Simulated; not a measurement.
Start of a relaxation of (InP)4/(CdSe)4 wurtzite (10-10) superlattice on InP (InP held in this type, which need not be the stable form):

```
CELL_PARAMETERS angstrom
      4.20770     0.00000     0.00000
      0.00000     6.90156     0.00000
      0.00000     0.00000    30.23282
ATOMIC_POSITIONS crystal
  In 0.00000 0.00000 0.00000
  P  0.00000 0.37600 0.00000
  In 0.50000 0.50000 0.04016
  P  0.50000 0.87600 0.04016
  In 0.50000 0.00000 0.12049
  P  0.50000 0.37600 0.12049
  In 0.00000 0.50000 0.16065
  P  0.00000 0.87600 0.16065
  In 0.00000 0.00000 0.24098
  P  0.00000 0.37600 0.24098
  In 0.50000 0.50000 0.28115
  P  0.50000 0.87600 0.28115
  In 0.50000 0.00000 0.36147
  P  0.50000 0.37600 0.36147
  In 0.00000 0.50000 0.40164
  P  0.00000 0.87600 0.40164
  Cd 0.00000 0.00000 0.48497
  Se 0.00000 0.37600 0.48497
  Cd 0.50000 0.50000 0.52814
  Se 0.50000 0.87600 0.52814
  Cd 0.50000 0.00000 0.61448
  Se 0.50000 0.37600 0.61448
  Cd 0.00000 0.50000 0.65765
  Se 0.00000 0.87600 0.65765
  Cd 0.00000 0.00000 0.74399
  Se 0.00000 0.37600 0.74399
  Cd 0.50000 0.50000 0.78716
  Se 0.50000 0.87600 0.78716
  Cd 0.50000 0.00000 0.87350
  Se 0.50000 0.37600 0.87350
  Cd 0.00000 0.50000 0.91667
  Se 0.00000 0.87600 0.91667
```

Calculation: PBE (plane waves to 420 eV, PAW). No spin–orbit coupling. Its k-point mesh 6×4×1, Fermi–Dirac width 0.01 eV.

Held fixed: cell quantities a, b, angles; free forces relaxed under 0.02 eV/Å.

Question: What does it relax into, and how much energy is released?

Answer: The energy falls by 0.406 eV, and the end has space group Pmc2_1, which the start had and the run cannot lower.

```
CELL_PARAMETERS angstrom
      4.20770     0.00000     0.00000
      0.00000     6.90156     0.00000
      0.00000     0.00000    30.36429
ATOMIC_POSITIONS crystal
  In 0.00000 0.00543 0.00372
  P  0.00000 0.37429 0.00014
  In 0.50000 0.49174 0.04061
  P  0.50000 0.86736 0.04083
  In 0.50000 0.99438 0.12093
  P  0.50000 0.36902 0.12092
  In 0.00000 0.49370 0.16086
  P  0.00000 0.86855 0.16075
  In 0.00000 0.99370 0.24078
  P  0.00000 0.36855 0.24089
  In 0.50000 0.49438 0.28071
  P  0.50000 0.86902 0.28071
  In 0.50000 0.99174 0.36102
  P  0.50000 0.36736 0.36080
  In 0.00000 0.50543 0.39791
  P  0.00000 0.87429 0.40149
  Cd 0.00000 0.98649 0.48123
  Se 0.00000 0.37883 0.48164
  Cd 0.50000 0.50803 0.52704
  Se 0.50000 0.89001 0.53061
  Cd 0.50000 0.00300 0.61472
  Se 0.50000 0.38678 0.61061
  Cd 0.00000 0.50346 0.65677
  Se 0.00000 0.88694 0.66093
  Cd 0.00000 0.00346 0.74487
  Se 0.00000 0.38694 0.74070
  Cd 0.50000 0.50300 0.78692
  Se 0.50000 0.88678 0.79103
  Cd 0.50000 0.00803 0.87459
  Se 0.50000 0.39001 0.87103
  Cd 0.00000 0.48649 0.92040
  Se 0.00000 0.87883 0.91999
```
